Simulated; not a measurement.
Consider a (0001) superlattice of 6 layers of CdSe and 6 of MgTe (both in the wurtzite type), in-plane lattice that of CdSe; the cell holds Cd6Se6Mg6Te6 (MgTe held in this type, which need not be the stable form). Offsets are the edge of MgTe less that of CdSe.

Levels used, each named beside its values: PBE (plane waves to 420 eV, PAW); HSE06 (plane waves to 420 eV, PAW). Geometries and values that name no level are of the first. Spin–orbit coupling is left out; with elements this heavy it can move edges by tenths of an eV. Its k-point mesh 6×6×1, Fermi–Dirac width 0.01 eV. HSE06 ran on meshes of its own (6×6×3); its edges and gaps are taken over the mesh and over extra points off it, mostly where PBE has its edges.

Question: Predict its period, gap and band alignment.

Answer: 
```
Item                                                                                    Result
-----------------------------------------------------------------------  ---------------------
period                                                                                 44.80 Å
in-plane lattice vector                                                                4.383 Å
strain of bulk MgTe held on this lattice, in plane and along the normal  -4.91 %, then +4.02 %
PBE gap of the superlattice over the mesh and listed points off it                     0.34 eV
slope of the mean potential energy in CdSe                                      +0.7 MV/cm × e
slope of the mean potential energy in MgTe                                      -1.5 MV/cm × e
valence offset, MgTe less CdSe (PBE)                                                  +0.34 eV
conduction offset, MgTe less CdSe (PBE)                                               +2.03 eV
alignment (PBE)                                                            type II (staggered)
valence offset, MgTe less CdSe (HSE06 edges on the PBE line-up)                       +0.39 eV
conduction offset, MgTe less CdSe (HSE06 edges on the PBE line-up)                    +1.99 eV
alignment (HSE06 edges on the PBE line-up)                                 type II (staggered)
```
